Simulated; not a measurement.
Given:

Host crystal: zinc-blende InP, with a band gap (PBE, scalar-relativistic without spin-orbit coupling).

End structure of NH3 on the 1x1 (110) surface of zinc-blende InP (cut with top plane In + P), one in a 2x1 cell, started at the site 'top In':

```xyz
24
Lattice="8.4287 0.0000 0.0000 0.0000 5.9600 0.0000 0.0000 0.0000 27.5000" Properties=species:S:1:pos:R:3 pbc="T T T"
In     2.1072     3.2797     9.9715
In     6.3215     3.2797     9.9715
P      0.0000     4.5328     9.3145
P      4.2144     4.5328     9.3145
In     0.0000    -0.1360    11.5677
In     4.2144    -0.1360    11.5677
P      2.1072     1.3599    11.6470
P      6.3215     1.3599    11.6470
In     2.1044     2.8820    13.7426
In     6.3183     2.8545    13.7630
P     -0.0116     4.3803    13.7478
P      4.2202     4.3808    13.7482
In     0.0122    -0.1456    15.9228
In     4.1934    -0.1459    15.9241
P      2.1029     1.3631    15.8105
P      6.3170     1.3612    15.8858
In     2.1005     3.0819    17.7020
In     6.3151     3.3060    17.5490
P      0.0228     4.5196    18.1779
P      4.1791     4.5190    18.1792
N      2.0981     1.3883    19.3800
H      2.9164     0.7723    19.2580
H      2.0998     1.7294    20.3438
H      1.2755     0.7775    19.2595
```

Model: 24-atom slab, 8.9 Å thick at the start under the adsorbate (thin: gaps and levels are the slab's own), 3x4x1 mesh, Fermi-Dirac 0.01 eV, dipole correction, 8 atoms held, the rest relaxed; no symmetry held; no spin, no spin-orbit, no U, no dispersion correction. At the end it is bonded to In. In PBE it is, or lies within 0.03 eV of, the lowest of the starts that converged.

A negative adsorption energy means that the adsorbate is more stable on the surface than in its reference.

**Question.** What is the computed adsorption energy against NH3(g) (PBE)?

**Answer.** -21.1 kcal/mol

**Question.** Estimate the change of the step from the bottom to the top vacuum level, against the clean slab that PBE returns for this input.

**Answer.** -1.20 eV
